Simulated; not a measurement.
Input and output of a self-consistent single point for LaNi2B2C (I4/mmm, 6 atoms in the cell) (unnamed code)

Computed with LDA (PW92), PAW files made with PBE (plane waves; the unnamed code).

Input as run:

Unnamed-code input:
```yaml
crystal:
  lattice:
    - [-1.889205, 1.889205, 4.909195]
    - [1.889205, -1.889205, 4.909195]
    - [1.889205, 1.889205, -4.909195]
  atoms:
    - { symbol: La, position: [0.000000, 0.000000, 0.000000] }
    - { symbol: Ni, position: [0.750000, 0.250000, 0.500000] }
    - { symbol: Ni, position: [0.250000, 0.750000, 0.500000] }
    - { symbol: B, position: [0.348130, 0.348130, 0.000000] }
    - { symbol: B, position: [0.651870, 0.651870, 0.000000] }
    - { symbol: C, position: [0.500000, 0.500000, 0.000000] }
kpoints:
  mp_grid: { grid: [8, 8, 8] }
hamiltonian:
  xc: lda
  pseudopotentials: { paw: { folder: ./paw }, kind: paw }
scf:
  occupations: { method: fermi_dirac, width: 0.1 }
output:
  forces: true
  eigenvalues: true
  stress: true
```

The program printed (abridged):

```
WARN basis.ecutwfc = 420 eV, the default
WARN dft: RAYON_NUM_THREADS=1 ignored (pool sized by the plan → 1); use --threads N
basis.fft_grid_basis auto: the FFT boxes are laid along the combinations [[1, 0, 1], [0, 1, 1], [0, 0, 1]] of the cell's own vectors, 3.778, 3.778 and 5.589 Å …
Pseudopotentials: kind: paw
Pseudopotential: La, paw, valence charge 11
Pseudopotential: Ni, paw, valence charge 18
Pseudopotential: B, paw, valence charge 3
Pseudopotential: C, paw, valence charge 4
Crystal: 6 atoms, lattice volume = 70.086 Å³
Basis set: ecut = 420 eV, 1357 PW (Γ), FFT grids on a1+a3, a2+a3, a3
Bands: 35, of which v1, the nominal top of the filled ones, is band 29 counted from 1 (28 counted from 0)
Symmetry: 16 space group operations
Space group: I4/mmm (ITA 139), of the structure as read, at distance tolerance 4.1e-5 Å
k-points: 59 of 512
PAW frozen core: La, regenerated for the run's functional, and the local potential with it
PAW frozen core: Ni, regenerated for the run's functional, and the local potential with it
PAW frozen core: B, regenerated for the run's functional, and the local potential with it
PAW frozen core: C, regenerated for the run's functional, and the local potential with it
Initial density: superposition of atomic densities (chi_scale 0.1, normalization cell, long waves kept (reshape's long-wave potential 0.00 eV rms))
Initial wavefunctions: pseudopotential atomic-orbital guess
Eigensolver: davidson
Functional: x = slater, c = lda
SCF iter   1: F=—  HF=-18169.924266 eV  |F-HF|=—  |Δ(HF+E_count)|=         —  Δρ=1.41e-1  dr2=1.23e1  ethr=3.10e-3  ⟨swp⟩=4.8  Hψ=7849  notcnv=0
all-band conjugate gradients solve this SCF's bands
preconditioner: auto → Kerker (q_TF=auto, 2.636 Å⁻¹)
SCF iter   2: F=—  HF=-18168.752612 eV  |F-HF|=—  |Δ(HF+E_count)|=    1.17e0  Δρ=4.31e-2  dr2=1.61e0  ethr=3.10e-3  ⟨swp⟩=2.2  Hψ=3896  notcnv=0
SCF iter   3: F=—  HF=-18168.446575 eV  |F-HF|=—  |Δ(HF+E_count)|=   3.06e-1  Δρ=1.55e-2  dr2=1.91e-1  ethr=2.83e-3  ⟨swp⟩=2.4  Hψ=3461  notcnv=0
SCF iter   4: F=—  HF=-18168.413547 eV  |F-HF|=—  |Δ(HF+E_count)|=   3.30e-2  Δρ=4.79e-3  dr2=1.18e-2  ethr=3.35e-4  ⟨swp⟩=2.8  Hψ=3798  notcnv=0
SCF iter   5: F=—  HF=-18168.410653 eV  |F-HF|=—  |Δ(HF+E_count)|=   2.89e-3  Δρ=8.12e-4  dr2=4.14e-4  ethr=2.08e-5  ⟨swp⟩=2.1  Hψ=3060  notcnv=0
SCF iter   6: F=—  HF=-18168.410671 eV  |F-HF|=—  |Δ(HF+E_count)|=   1.80e-5  Δρ=5.23e-4  dr2=2.06e-4  ethr=7.26e-7  ⟨swp⟩=2.0  Hψ=3543  notcnv=0
SCF iter   7: F=—  HF=-18168.410639 eV  |F-HF|=—  |Δ(HF+E_count)|=   3.21e-5  Δρ=9.47e-5  dr2=9.12e-6  ethr=3.61e-7  ⟨swp⟩=1.6  Hψ=2405  notcnv=0
SCF iter   8: F=—  HF=-18168.410647 eV  |F-HF|=—  |Δ(HF+E_count)|=   8.37e-6  Δρ=2.78e-5  dr2=7.86e-7  ethr=1.60e-8  ⟨swp⟩=2.0  Hψ=3293  notcnv=0
SCF iter   9: F=-18168.410647 eV  HF=-18168.410647 eV  |F-HF|=3.67e-8  |Δ(HF+E_count)|=   1.56e-7  Δρ=7.31e-6  dr2=6.30e-8  ethr=1.75e-10  ⟨swp⟩=8.2  Hψ=10535  notcnv=0
SCF 1 converged in 9 iterations: F = -18168.410647 eV  dr2 = 6.30e-8
SCF converged after 9 iterations
Free energy (F): -18168.410647 eV
Harris-Foulkes:  -18168.410647 eV  (|F-HF|=3.67e-8)
Internal energy: -18168.331443 eV  (E = F + TS)
E sigma→0 (E₀):  -18168.371045 eV
Entropy (-TS):   -0.079204 eV (-13.201 meV/atom)
Fermi energy:    14.120055 eV
--- Per-component energies (eV) ---
  E_band       = -646.047878
  E_kinetic    = 1056.370308
  E_local      = -8317.647975  (includes V_loc(G=0)·N_el)
  E_nonlocal   = -92.062191
  E_hartree    = 4285.487581
  E_xc         = -480.143859
  E_vxc        = -573.179435  (∫ρ·V_xc dr)
  E_paw        = -8661.985519  (= ΣΔE_a)
  E_vpaw       = -1290.521960  (= ΣTr[D̂ρ^β])
  E_aug_tail   = 0.001643  (compensation charges beyond the density's cutoff)
  E_ewald      = -5959.696001
  E_core_change = 1.344570  (= ΣΔE_core)
  E_smearing   = -0.079204  (= −TS)
  E_closure    = -0.000000  (closes the sum)
  Σ components = -18168.410647   (vs F -18168.410647, Δ=0.00e0)
--- Forces (eV/Å), atoms counted from 1 ---
  atom   1  La     0.00000000     0.00000000     0.00000000
  atom   2  Ni     0.00000000     0.00000000     0.00000000
  atom   3  Ni     0.00000000     0.00000000     0.00000000
  atom   4  B     -0.00000000     0.00000000    -0.04451428
  atom   5  B     -0.00000000     0.00000000     0.04451428
  atom   6  C     -0.00000000     0.00000000     0.00000000
  max |Σ_I F_I| component: 1.91e-17 eV/Å
--- Stress (GPa, compression-positive) ---
       -8.879041      -0.000000       0.000000
       -0.000000      -8.879041       0.000000
        0.000000       0.000000      -8.415628
  P = ⅓ Tr σ = -8.7246 GPa (-87.246 kbar)
  The stress holds the Pulay correction. Without it, at fixed plane waves, as pw.x and ABINIT print it: P = -8.8497 GPa
--- Band table (eV; the first three rows and the last of 59) ---
  k-point 0: bands = ["-88.3971", "-88.3878", "-49.3079", "-49.3079", "-49.2574", "-49.2574", "-49.1124", "-49.1021", "-17.7627", "-1.7182", "-1.3264", "-1.3264", "1.3487", "5.9312", "6.1042", "9.6257", "10.3699", "10.3699", "10.9810", "11.7077", [...]
  k-point 1: bands = ["-88.3964", "-88.3885", "-49.3088", "-49.2999", "-49.2657", "-49.2567", "-49.1116", "-49.1028", "-17.7395", "-1.7010", "-1.6744", "-1.4483", "1.9395", "5.9836", "6.1955", "9.7342", "9.7481", "10.4365", "11.0412", "11.1358", [...]
  k-point 2: bands = ["-88.3947", "-88.3901", "-49.3108", "-49.2856", "-49.2803", "-49.2550", "-49.1098", "-49.1046", "-17.6844", "-2.1318", "-1.7283", "-1.5762", "2.5015", "5.8260", "6.8386", "9.2709", "9.8310", "10.0695", "10.6402", "11.3316", [...]
  k-point 58: bands = ["-88.3971", "-88.3878", "-49.3079", "-49.3079", "-49.2574", "-49.2574", "-49.1124", "-49.1021", "-17.7587", "-1.9313", "-1.3256", "-1.3256", "1.5877", "4.9914", "8.5297", "8.8327", "10.5101", "10.5101", "10.7861", "10.7861", [...]
```

The run converged in 9 iterations.

The starting cell comes from a database of computed structures (which also holds hypothetical and non-ambient phases and stackings), without a prior relaxation at this level. Spin polarisation is off. With a pressure of about -9 GPa the cell is away from its equilibrium volume at this level. The unnamed code's pressure includes its estimate of the finite-basis (Pulay) stress.
